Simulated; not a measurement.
# Hypothetical P4_2/mnm InP, carrier doping

Start from InP (space group P4_2/mnm, No. 136; a hypothetical phase, not in the database extracts checked).

```xyz
8
Lattice="7.1750 0.0000 0.0000 0.0000 7.1750 0.0000 0.0000 0.0000 4.1627" Properties=species:S:1:pos:R:3 pbc="T T T"
In     2.3090     4.8661     0.0000
In     4.8661     2.3090     0.0000
In     5.8965     5.8965     2.0813
In     1.2786     1.2786     2.0813
P      2.2911     2.2911     0.0000
P      4.8840     4.8840     0.0000
P      1.2964     5.8786     2.0813
P      5.8786     1.2964     2.0813
```

Carriers are added at fixed cell with a uniform background, and the atoms are relaxed at each doping (the positions above are the undoped ones); the Fermi–Dirac width is that of 300 K.

Computed with PBEsol (PAW, no spin-orbit coupling).

Notes on the quantities. Fermi level from band edge: Fermi level relative to the doped band's edge (positive inside the band; to 0.05 eV).

| electron density (10^21 cm⁻³) | Fermi level from band edge (eV) |
|---|---|
| 2 | 1.00 |
| 5 | ? |
| 7 | 1.30 |
| 10 | 1.40 |

Task: Fit E_F = C n^s, fitted as a line in log–log form (a parabolic band gives s = 2/3) to the rows shown and predict the withheld row.

Result: Least squares on the printed values gives C = 0.87 eV, s = 0.21 (largest residual 0.00 eV); this predicts 1.21 eV, and the run gives 1.15 eV. The difference is close to the rounding step of 0.05 eV, and all rows come from one 7×7×11 k-mesh whose convergence was not tested, so it should not be read as a feature of the band.

Charged cell with a jellium background: band edges are those of the host's band count, energies are not comparable with the neutral cell, and many-body gap narrowing is missing. No phonon test of stability was made.
